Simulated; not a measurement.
## Bulk modulus of TiTeSe (P3m1, No. 156, 3 atoms in the cell; start mp-1216648) at several levels of theory

No measured value is used here. The crystal is built of Te–Ti–Se layers held together by weak van der Waals forces, and no level here has a dispersion correction, so the cell height and the bulk modulus depend strongly on the functional.

| level (code) | value (GPa) | cell (Å³/atom) |
|---|---|---|
| LDA | 38.3 | 22.40 |
| PBEsol | … | 23.34 |
| r²SCAN | 17.1 | 26.04 |

What belongs in the gaps?


- PBEsol, value (GPa): 28.1

LDA, PBEsol, r²SCAN: the bulk modulus is −V dP/dV from two relaxed cells at ±2 % in volume. LDA, PBEsol, r²SCAN: the relaxation could not lower the start's symmetry, so the cell can be a saddle point above a distorted one. Each level is taken at its own relaxed cell. Cutoffs differ between the levels. The program's density-functional and Hartree–Fock values are scalar-relativistic unless marked +SOC, with PAW data made under PBE.

A start named mp-… is a Materials Project structure, which need not be a measured phase.
